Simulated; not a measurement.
For antifluorite Li2Se, PBE-D4 (plane waves, PAW) gives:

```
Property                       Result
---------------------  --------------
lattice parameter a           5.935 Å
enthalpy of formation  -1.254 eV/atom
```

Problem. What does PBE0 (plane waves, PAW) give for the same quantities?

Solution. 
- lattice constant a: 5.970 Å (goes up by 0.6 %)
- formation enthalpy: -1.405 eV/atom (moves by -0.151 eV/atom)

For comparison: lattice constant a 6.002 Å (measured, temperature not stated, not corrected to a static lattice; as tabulated in Syrotyuk et al. (2015), arXiv:1510.06546); formation enthalpy -1.45 eV/atom (measured, 298 K, no zero-point or thermal correction; as tabulated in Zhang et al. (2018), doi:10.1038/s41524-018-0065-z).

Changes are worked out from the printed values.

Unless a cell is named, each level is at its own relaxed cell (PBE-D4 17.42, PBE0 17.73 Å³/atom).

The program's density-functional and Hartree–Fock values are scalar-relativistic unless marked +SOC, with PAW data made under PBE.
